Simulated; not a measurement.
MgB2, pressure series

The parent structure is MgB$_{2}$ (space group P6/mmm, No. 191).

```cif
data_B2Mg
_chemical_formula_sum 'Mg1 B2'
_space_group_name_H-M_alt 'P6/mmm'
_space_group_IT_number 191
_space_group_name_Hall '-P 6 2'
_cell_length_a 3.07427
_cell_length_b 3.07427
_cell_length_c 3.52751
_cell_angle_alpha 90.000
_cell_angle_beta 90.000
_cell_angle_gamma 120.000
loop_
_atom_site_label
_atom_site_type_symbol
_atom_site_symmetry_multiplicity
_atom_site_Wyckoff_symbol
_atom_site_fract_x
_atom_site_fract_y
_atom_site_fract_z
_atom_site_occupancy
Mg1 Mg 1 a 0.00000 0.00000 0.00000 1
B1 B 2 d 0.33333 0.66667 0.50000 1
```

Cell and atoms are relaxed at each pressure.

Computed with PBE, no SOC.

Notes on the quantities. enthalpy: H = E + PV relative to the base's energy.

```
change                  enthalpy  c/a ratio  shortest interatomic distance     density
-----------------  -------------  ---------  -----------------------------  ----------
base                           –      1.147                        1.775 Å  2.64 g/cm³
pressure −2 GPa    -0.12 eV/atom      1.151                        1.782 Å  2.60 g/cm³
pressure −1 GPa    -0.06 eV/atom      1.149                        1.778 Å  2.62 g/cm³
pressure 0.9 GPa   +0.05 eV/atom      1.146                        1.772 Å  2.66 g/cm³
pressure 2.1 GPa   +0.13 eV/atom      1.144                        1.768 Å  2.68 g/cm³
pressure 4.5 GPa   +0.27 eV/atom      1.140                        1.761 Å  2.72 g/cm³
pressure 9 GPa     +0.53 eV/atom      1.133                        1.749 Å  2.80 g/cm³
pressure 15 GPa    +0.86 eV/atom      1.125                        1.734 Å  2.89 g/cm³
pressure 22.5 GPa  +1.26 eV/atom      1.116                        1.718 Å  2.99 g/cm³
pressure 30 GPa    +1.66 eV/atom      1.108                        1.704 Å  3.09 g/cm³
```

Load acts through the strain it causes; cell and atoms are relaxed under it. Whether these cells are dynamically stable was not tested. Competing high-pressure phases were not computed. All final runs are without spin polarisation.
